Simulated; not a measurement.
## A computed series for Cs: response to strain

Start from Cs in the bcc (W type) structure (space group Im-3m, No. 229; a = 6.161 Å; relaxed with 0.1 eV smearing). Axes: x, y, z lie along the cube axes.

Strains are applied to the cell and any free atomic positions relax; under biaxial strain the out-of-plane vector relaxes too.

Level of theory: plane-wave PAW DFT at the PBE level (unnamed code 420 eV), without spin-orbit coupling.

Notes on the quantities. energy relative to the base: free energy F.

| biaxial strain, plane normal [111], relaxed out of plane (%) | energy relative to the base (meV/atom) |
|---|---|
| -2.5 | 2.0 |
| -2.08 | 1.4 |
| -1.67 | 0.9 |
| -1.25 | ? |
| -0.83 | 0.2 |
| -0.42 | 0.0 |
| 0 | 0.0 |

Fit ΔE = Aε² + Bε³ (ε in %) to the rows shown and predict the withheld row.

Least squares on the printed values gives A = 0.316 and B = -0.0020 meV/atom (largest residual 0.1 meV/atom); this predicts 0.5 meV/atom, and the run gives 0.5 meV/atom, in agreement.

No phonon test of stability was made. All final runs are without spin polarisation.
